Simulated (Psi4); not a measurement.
Psi4 1.11, unrestricted BP86/def2-svp: Fe(Br)(fmdH)(OH2)2 ([OH2]->[Fe]1(<-[OH2])([Br])[NH]C=[NH]->1), charge 0, multiplicity 5, 14 atoms. The geometry is a generated start, not checked to be a minimum at this level.

| Item | Value |
|---|---|
| task | energy |
| method | bp86 |
| basis | def2-svp |
| memory | 3 GB |
| maxiter | 100 |
| keys of the molecule block | symmetry c1 |
| scf_type | df (default) |
| guess | auto, which took SAD (default) |
| scf_initial_accelerator | adiis (default) |
| e_convergence | 1e-06 (default) |
| d_convergence | 1e-06 (default) |
| dft_radial_points | 75 (default) |
| dft_spherical_points | 302 (default) |
| basis functions | 168 |
| grid points | 299926 |

```xyz
14

Fe     0.2898    -0.4494    -0.7778
Br     1.9172    -1.3118    -2.0559
C      0.8815     0.7626     1.4920
N      0.4532    -0.4714     1.5807
N      0.6036     1.4375     0.4008
H      1.4393     1.2305     2.3191
H      0.7584    -0.9483     2.4231
H      0.9730     2.3807     0.3987
O     -1.1630     0.8768    -2.1409
H     -0.6650     1.3437    -2.8182
H     -1.5202     1.5391    -1.5412
O     -1.4456    -1.9234    -0.0576
H     -1.3385    -1.6184     0.8543
H     -1.1837    -2.8483    -0.0768
```

Charge 0 and multiplicity 5 are set for this test and not shown to be the ground state.

One run each on 2 threads. Values of diis_max_vecs tried: 3, 6, 10 (default), 20.

### Question
Predict the course of the SCF iterations along this series.

### Answer
Fewest SCF iterations: 20 with 40. The count rises to 45 at 6. The run ends without SCF convergence in 100 iterations at 3.

```json
[
 {"diis_max_vecs": "3", "SCF iterations": "100", "end": "no convergence"},
 {"diis_max_vecs": "6", "SCF iterations": "45", "end": "same solution"},
 {"diis_max_vecs": "10 (default)", "SCF iterations": "42", "end": "same solution"},
 {"diis_max_vecs": "20", "SCF iterations": "40", "end": "same solution"}
]
```
